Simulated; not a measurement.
KMgH$_{3}$ is modelled in the cubic space group Pm-3m (No. 221), the cubic perovskite structure, Pearson symbol cP5. Conventional cell: a = b = c = 3.976 Å, α = β = γ = 90.00°. K on 1a sees 12 H at 2.812 Å (cuboctahedral). Mg on 1b is surrounded by 6 H at 1.988 Å (octahedral). H on 3c sees 2 Mg at 1.988 Å and 4 K at 2.812 Å (octahedral). (Neighbours: up to the widest gap in distance over summed covalent radii, below 1.35, at either atom; cation-cation and far metal-metal contacts left out.)

Levels: band masses from r2SCAN, rigid bands; dielectric response from the program with LDA.

Question: Estimate the Fröhlich constants and the polar-limited mobilities at 300 K.

Answer: electrons: mass 0.38 mₑ, α = 1.00, about 1400 cm²/(V·s) by the iterated Boltzmann equation for weak coupling; holes: mass 0.76 mₑ, α = 1.41, intermediate coupling to a stiff mode, where neither simple mobility formula holds (ε∞ 3.8, static ε 8.9, LO 117 meV).

Model: isotropic Fröhlich coupling of one parabolic band to one effective longitudinal optical (LO) phonon, from the dielectric constants and phonon modes at the zone centre, chosen so that α equals the sum over the polar modes. Acoustic, nonpolar, intervalley and impurity scattering are left out, and they lower the mobility further; with several valleys or bands the averaged mass is a rough stand-in. Semilocal functionals tend to overestimate ε∞, which makes α low and the mobility high.

Formula and space group known from diffraction (Crystallography Open Database), not checked to be the room-temperature form: KMgH3 (Pm-3m).
